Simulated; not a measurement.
C on the 1x1 (0001) surface of hexagonal WC (cut with top plane W), one in a 2x2 cell, energies for each (29.6 Å²). Energies are against an atom of graphite, without zero-point or thermal terms; each row is named by its start.

These are PBE (plane waves to 420 eV, PAW) values and carry that method's errors.

Set-up: 29 atoms, 8.4 Å thick at the start under the adsorbate (thin: gaps and levels are the slab's own); mesh 6x6x1; 0.1 eV smearing; dipole correction on; 12 atoms held, the rest relaxed; each run with such symmetry as its start has; spin where the adsorbate may keep a moment, no spin-orbit, no U, no dispersion correction.

A negative adsorption energy means that the adsorbate is more stable on the surface than in its reference. Heights count from the host atoms within 0.3 Å of the top one.

| starting site | E_ads (eV) | height (Å) | nearest host atom (Å) | bonded to | Δ work function (eV) | lateral drift (Å) | moment (μB) |
|---|---|---|---|---|---|---|---|
| top W | 3.72 | 1.95 | W 1.90 | W | 0.69 | 0.0 | 0.8 |
| over C at depth 1.4 Å | 0.28 | 1.18 | W 2.03 | 3 W | 0.52 | 0.0 | – |
| hollow W-W-W | … | 1.18 | W 2.04 | 3 W | 0.15 | 0.0 | – |
| bridge W-W (span 2.9 Å) | 0.28 | 1.18 | W 2.03 | 3 W | 0.52 | 0.8 | – |

Fill in the missing entries.


- hollow W-W-W, E_ads (eV): 0.91
